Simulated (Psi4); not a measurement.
Psi4 1.11, TPSS/def2-svp: Si(OH)(OMe)2(SMe) (CO[Si](O)(OC)SC), 18 atoms. The geometry is a generated start, not checked to be a minimum at this level.

```json
{
 "task": "energy",
 "method": "tpss",
 "basis": "def2-svp",
 "memory": "3 GB",
 "maxiter": "100",
 "keys_of_the_molecule_block": "symmetry c1",
 "scf_type": "df (default)",
 "e_convergence": "1e-06 (default)",
 "d_convergence": "1e-06 (default)",
 "dft_radial_points": "75 (default)",
 "dft_spherical_points": "302 (default)",
 "basis_functions": "170",
 "grid_points": "381965"
}
```

```xyz
18

C     -0.4796     1.9091    -1.3905
O      0.0232     0.6696    -0.9596
Si     0.0245     0.0572     0.5356
O      0.7306     1.1210     1.5385
O     -1.4182    -0.2458     1.2156
C     -2.3994    -1.1589     0.7912
S      1.1315    -1.7560     0.3269
C      2.6643    -1.1100    -0.4152
H     -1.5031     2.0554    -1.0416
H     -0.4590     1.9127    -2.4807
H      0.1431     2.7183    -1.0062
H      0.6483     0.9953     2.4808
H     -2.7438    -0.9153    -0.2155
H     -3.2309    -1.0878     1.4913
H     -1.9979    -2.1735     0.7942
H      3.0642    -0.3238     0.2155
H      3.3607    -1.9401    -0.4749
H      2.4416    -0.7276    -1.4055
```

With the defaults (diis = true, scf_initial_accelerator = adiis, damping_percentage = 0, diis_max_vecs = 10, guess = auto, which took SAD, diis_start = 1) it converges in 10 SCF iterations. One run each on 2 threads, with these changes:
- diis_start = 4
- damping_percentage = 60
- guess = gwh
- guess = sap
- damping_percentage = 20
- guess = sapgau
- scf_initial_accelerator = ediis
- diis_max_vecs = 3
- diis = false, scf_initial_accelerator = none, damping_percentage = 60

Question: Which runs fail or end elsewhere than the default run?

Answer: No convergence: diis = false, scf_initial_accelerator = none, damping_percentage = 60 (the run ends without SCF convergence in 100 iterations). The rest reach the solution of the defaults.

```
setting                                                                SCF iterations             end
---------------------------------------------------------------------  --------------  --------------
the defaults                                                                       10   same solution
scf_initial_accelerator = ediis                                                    10   same solution
guess = sapgau                                                                     11   same solution
guess = sap                                                                        12   same solution
guess = gwh                                                                        14   same solution
diis_max_vecs = 3                                                                  16   same solution
diis_start = 4                                                                     19   same solution
damping_percentage = 20                                                            19   same solution
damping_percentage = 60                                                            80   same solution
diis = false, scf_initial_accelerator = none, damping_percentage = 60             100  no convergence
```
